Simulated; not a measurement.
AgCl in the rock salt type, held in plane at the (001) lattices named and relaxed along the normal. Left out are in-plane strains over 5 % and unequal in-plane strains.

Levels used, each named beside its values: PBE (plane waves to 420 eV, PAW); r2SCAN (plane waves to 500 eV, PAW); PBE with spin-orbit coupling (plane waves to 420 eV, PAW); HSE06 (plane waves to 420 eV, PAW); HSE06 with spin-orbit coupling (plane waves to 420 eV, PAW). Geometries and values that name no level are of the first. Values not marked SOC have no spin–orbit coupling; PBE gaps are too small against experiment. HSE06 ran on meshes of its own (5×5×4, 5×5×3, 4×4×3); its edges and gaps are taken over the mesh and over extra points off it, mostly where PBE has its edges.

```json
[
 {"in-plane lattice of": "KF", "in-plane strain (%)": "-3.420", "strain along the normal (%)": "5.58"},
 {"in-plane lattice of": "MgSe", "in-plane strain (%)": "-1.860", "strain along the normal (%)": "2.83"},
 {"in-plane lattice of": "LiBr", "in-plane strain (%)": "-1.810", "strain along the normal (%)": "2.76"},
 {"in-plane lattice of": "BaO", "in-plane strain (%)": "-0.6800", "strain along the normal (%)": "0.97"},
 {"in-plane lattice of": "NaCl", "in-plane strain (%)": "1.520", "strain along the normal (%)": "-2.03"},
 {"in-plane lattice of": "CdSe", "in-plane strain (%)": "2.210", "strain along the normal (%)": "withheld"},
 {"in-plane lattice of": "AgBr", "in-plane strain (%)": "4.070", "strain along the normal (%)": "-4.74"}
]
```

### Question
Fit y = a + b x to the rows shown by least squares, with x the second column and y the third, and predict the withheld row.

### Answer
The fit gives a = 0.399 and b = -1.36, with a root-mean-square miss of 0.345 on the rows shown. At x = 2.210 it predicts -2.61; the run gives -2.85, a miss of +0.24.
